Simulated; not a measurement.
Start from W$_{2}$C (space group P-3m1, No. 164; a = 3.042 Å, c = 4.647 Å). Axes: x lies along a and z along c of the hexagonal cell.

All numbers come from plane-wave PAW DFT at the r2SCAN+rVV10 level (unnamed code 500 eV), no SOC.

Modification: every lattice vector is stretched by 1.82 %; the atoms relax in the strained cell.

Predict the stress tensor and what it implies for the stiffness.

Stress of the strained cell less that of the base (GPa, compression positive):
```
  -15.6     0.0     0.0
    0.0   -15.6     0.0
    0.0     0.0   -17.6
```

Then B = −ΔP/(ΔV/V₀) with ΔV/V₀ = 0.0556 gives secant stiffness values (nonlinear terms included at this strain): B (at held cell shape, above the free-shape value) ≈ 292 GPa.

As a check, the harmonic strain energy −½ V₀ Δσ:ε is 34 meV/atom; the computed energy rise is 37 meV/atom.

Stability against distortions was not tested. The final runs are not spin-polarised.
